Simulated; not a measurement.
# Point defects in BAs

The parent structure is a 24-atom supercell of BAs in the zinc blende structure (space group F-43m, No. 216; a = 4.8094 Å) at its relaxed geometry.

One neutral defect a cell, atoms relaxed at fixed cell.

Computed with PBE (plane waves to 420 eV, PAW, without spin-orbit coupling), earlier PAW set.

```tsv
change	pressure	largest displacement of a host atom from its site in the perfect cell	total moment of the cell
perfect supercell	0.0 GPa	–	–
H interstitial (started 2.08 Å from the nearest host atom)	1.1 GPa	0.02 Å	1.0 μB
B vacancy, symmetric start	-0.4 GPa	0.03 Å	0.0 μB
As interstitial (started 1.96 Å from the nearest host atom), symmetric start	11.5 GPa	0.35 Å	0.0 μB
B interstitial (started 2.08 Å from the nearest host atom)	(withheld)	(withheld)	0.0 μB
```

Problem. What belongs in the blanks?

Solution. 
- B interstitial (started 2.08 Å from the nearest host atom), pressure: 3.6 GPa
- B interstitial (started 2.08 Å from the nearest host atom), largest displacement of a host atom from its site in the perfect cell: 0.17 Å

Other magnetic orders, which the real material may have, were not ruled out. The cell is small, so the values are those of an ordered compound at a high defect concentration; dilute-limit values will differ. The mesh was chosen for an insulator and is coarse for the gapless case. Defects with a symmetric start kept the site's symmetry and may sit on a saddle; the others started slightly shaken. Seeded moments were not kept for B vacancy, As interstitial (started 1.96 Å from the nearest host atom) and B interstitial (started 2.08 Å from the nearest host atom).

The program is a first-principles code.
